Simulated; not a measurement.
**Element substitutions in Nb2GaC**

The reference is Nb₂GaC (space group P6_3/mmc, No. 194; a cell from a computed database, its experimental status unchecked).

```
Nb2GaC
1.0
    3.11767     0.00000     0.00000
   -1.55884     2.69998     0.00000
    0.00000     0.00000    13.48127
Nb Ga C
4 2 2
Direct
  0.66667   0.33333   0.91031
  0.33333   0.66667   0.08969
  0.33333   0.66667   0.41031
  0.66667   0.33333   0.58969
  0.66667   0.33333   0.25000
  0.33333   0.66667   0.75000
  0.00000   0.00000   0.00000
  0.00000   0.00000   0.50000
```

Each row replaces one element on all its sites; cell and atoms are relaxed.

Calculations: Kohn–Sham DFT with the PBEsol functional, run with PAW and 420 eV plane waves, without spin-orbit coupling.

Candidates:
(a) Ga → B
(b) C → Pb
(c) C → Sn

Before the change:

```
Item               Result
---------------  --------
Volume per atom  14.19 Å³
```

**Question.** Order them by volume per atom, highest first.

**Answer.** (b) C → Pb (18.83 Å³), (c) C → Sn (18.17 Å³), (a) Ga → B (11.89 Å³)

Whether these cells are dynamically stable was not tested. As relaxed here, Nb2BC, Nb2GaPb and Nb2GaSn are hypothetical phases, not in the database extracts checked. All final runs are without spin polarisation. Nb2BC, Nb2GaPb and Nb2GaSn changed shape or symmetry markedly on relaxing and may have left the parent's structure type.
